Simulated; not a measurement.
Base system: BN in the zinc blende structure (space group F-43m, No. 216).

```
BN
1.0
    0.00000     1.80285     1.80285
    1.80285     0.00000     1.80285
    1.80285     1.80285     0.00000
N B
1 1
Cartesian
  2.70427   2.70427   2.70427
  0.00000   0.00000   0.00000
```

The other end (x = 1) is BAs in the zinc blende structure (space group F-43m, No. 216): 13.55 Å³/atom, gap 1.08 eV.

Method: PBEsol, PAW, cutoff 420 eV, without spin-orbit coupling.

Before the change:

```
Property           Value
---------------  -------
Volume per atom  5.86 Å³
```

One thing is altered: As replaces 33.3 % of the N, ordered in a cell of 6 atoms (starting symmetry P3m1) and fully relaxed.

Starting cell:

```
B3AsN2
1.0
   -2.03460     0.00000    -2.03460
    2.03460    -2.03460     0.00000
   -4.06921    -4.06921     4.06921
N As B
2 1 3
Direct
  0.00000   0.00000   0.75000
  0.33333   0.66667   0.41667
  0.66667   0.33333   0.08333
  0.00000   0.00000   0.00000
  0.33333   0.66667   0.66667
  0.66667   0.33333   0.33333
```

Problem. How does this affect the volume per atom?

Solution. The volume per atom increases by 2.31 Å³, from 5.86 Å³ to 8.17 Å³.

Each x is one ordered arrangement in a small cell, which overstates ordering effects compared with a random alloy. Gaps are Kohn–Sham eigenvalue differences; semilocal functionals usually give less than the measured gap. No symmetry-breaking start was tried, so stability is untested.
